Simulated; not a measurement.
# Point-defect migration in corundum

Some mobile defects of corundum. All values below come from PBE, PAW (plane waves to 420 eV).

Each figure is the lowest single hop between equivalent sites among the routes that converged and passed our checks, counted from the lowest site run. It need not be the barrier to long-range diffusion, and untried routes may lie lower. Climbing-image NEB, static nuclei, fixed cells, no finite-size correction; the supercell is 2×2×1 conventional cells, and the 2×2×2 in the table is the k-point mesh, on which energies are single points at the band's geometries. Saddle orders were checked for a part of the study's bands only and are not shown. Vacancies start on their lattice site; split forms were not set up. Charge states are imposed.

```
Defect                                                   Route  Hop (Å)  Direction in the unit cell                                               Neighbours at the saddle                              Cell  Barrier (eV)
--------------------------  ----------------------------------  -------  --------------------------  ---------------------------------------------------------------------  --------------------------------  ------------
interstitial H, charge +1                     H moves farthest     1.11         (0.23, 0.07, -0.04)                                     Al at 1.91; O at 1.21, O at 1.26 Å  120 sites, 2×2×2 shifted along c          0.20
interstitial O, charge -2                     O moves farthest     1.09         (0.23, 0.03, -0.02)  Al at 1.79, Al at 1.82, Al at 1.92; O at 2.11, O at 2.20, O at 2.30 Å  120 sites, 2×2×2 shifted along c          0.51
O vacancy, charge +2         a nearby O jumps into the vacancy     2.32        (-0.56, -0.28, 0.00)                                           2 Al at 1.82, 2 Al at 2.16 Å  120 sites, 2×2×2 shifted along c          0.89
interstitial O, charge 0                      O moves farthest     1.68          (0.20, 0.27, 0.09)                                     Al at 1.79; O at 1.70, O at 1.87 Å  120 sites, 2×2×2 shifted along c          1.06
interstitial Ca, charge +2                   Ca moves farthest     1.95          (0.00, 0.00, 0.15)                                                          3 O at 2.00 Å  120 sites, 2×2×2 shifted along c          1.12
Al vacancy, charge -3       a nearby Al jumps into the vacancy     2.43        (-0.29, -0.57, 0.03)                                      O at 1.66, O at 1.68, O at 1.86 Å  120 sites, 2×2×2 shifted along c          1.49
interstitial F, charge -1                     F moves farthest     3.53          (0.33, 0.67, 0.17)      2 Al at 1.95, 2 Al at 1.97; 2 O at 2.06, O at 2.17, 2 O at 2.32 Å  120 sites, 2×2×2 shifted along c          2.23
```
